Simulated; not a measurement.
A 96-atom cell of Sc on the Hf site in monoclinic HfO2, charge −1, off equilibrium (a step of a relaxation). The numbers are results of PBE, PAW (plane waves to 420 eV), not measurements. 2×2×2 shifted k-points, no spin polarisation. The relaxation began from host sites, with small random moves.

```
96
Lattice="10.323 0.000 0.003 0.000 10.424 0.000 -1.800 0.000 10.552" Properties=species:S:1:pos:R:3 pbc="T T T"
Sc     1.208     0.171     1.110
Hf     0.776     2.385     3.679
Hf     3.450     2.851     1.490
Hf     3.024     4.986     4.186
O     -0.450     0.926     4.439
O     -0.003     1.744     1.876
O      1.446     3.870     5.160
O      1.890     3.949     2.525
O      2.385     1.228     2.717
O      2.856     1.353     0.172
O      4.234     3.498     3.432
O      4.672     4.316     0.806
Hf     0.339     0.230     6.371
Hf    -0.112     2.374     9.074
Hf     2.578     2.838     6.814
Hf     2.126     4.996     9.459
O     -1.298     0.837     9.751
O     -0.860     1.714     7.111
O      0.532     3.866    10.431
O      0.982     3.944     7.788
O      1.470     1.257     8.036
O      1.925     1.332     5.401
O      3.320     3.498     8.713
O      3.772     4.312     6.078
Hf     1.235     5.437     1.091
Hf     0.791     7.594     3.745
Hf     3.418     8.041     1.555
Hf     3.020    10.222     4.122
O     -0.415     6.099     4.483
O      0.080     6.941     1.806
O      1.431     9.082     5.156
O      1.949     9.164     2.519
O      2.378     6.475     2.768
O      2.826     6.560     0.125
O      4.221     8.716     3.438
O      4.703     9.535     0.746
Hf     0.331     5.440     6.383
Hf    -0.115     7.588     9.021
Hf     2.576     8.034     6.820
Hf     2.082    10.168     9.430
O     -1.321     6.114     9.753
O     -0.863     6.920     7.122
O      0.599     9.088    10.422
O      0.982     9.161     7.795
O      1.469     6.480     8.030
O      1.929     6.548     5.404
O      3.327     8.710     8.707
O      3.779     9.535     6.069
Hf     6.393     0.224     1.094
Hf     5.947     2.390     3.744
Hf     8.632     2.821     1.482
Hf     8.180     4.984     4.182
O      4.739     0.901     4.479
O      5.203     1.714     1.840
O      6.596     3.871     5.148
O      7.050     3.941     2.511
O      7.526     1.263     2.768
O      7.968     1.316     0.178
O      9.384     3.496     3.435
O      9.845     4.325     0.805
Hf     5.498     0.232     6.374
Hf     5.053     2.387     9.021
Hf     7.732     2.824     6.822
Hf     7.288     4.995     9.450
O      3.842     0.886     9.759
O      4.295     1.715     7.108
O      5.701     3.878    10.438
O      6.143     3.948     7.790
O      6.636     1.264     8.049
O      7.092     1.342     5.405
O      8.482     3.497     8.717
O      8.939     4.318     6.070
Hf     6.399     5.429     1.096
Hf     5.950     7.592     3.732
Hf     8.639     8.101     1.542
Hf     8.184    10.192     4.178
O      4.742     6.101     4.486
O      5.203     6.924     1.840
O      6.596     9.090     5.159
O      7.060     9.160     2.519
O      7.527     6.476     2.770
O      7.978     6.547     0.121
O      9.359     8.660     3.443
O      9.894     9.555     0.791
Hf     5.494     5.441     6.372
Hf     5.055     7.593     9.021
Hf     7.735     8.048     6.824
Hf     7.291    10.145     9.433
O      3.840     6.104     9.747
O      4.297     6.916     7.119
O      5.695     9.082    10.438
O      6.153     9.150     7.795
O      6.633     6.470     8.045
O      7.081     6.549     5.410
O      8.465     8.689     8.668
O      8.943     9.538     6.074
```

Question: Which atoms (counted from 1) feel the largest forces, and how much energy is released by the end of this relaxation?

Answer: 
| atom | Fx | Fy | Fz | size (eV/Å) |
|---|---|---|---|---|
| O84 | -1.75 | -1.34 | -0.05 | 2.20 |
| Hf3 | 0.20 | -1.44 | 1.01 | 1.77 |
| Hf88 | 0.69 | 1.26 | 0.89 | 1.69 |
| Hf51 | 0.43 | -0.35 | 1.50 | 1.59 |
Relaxation lowers the energy by 0.78 eV.
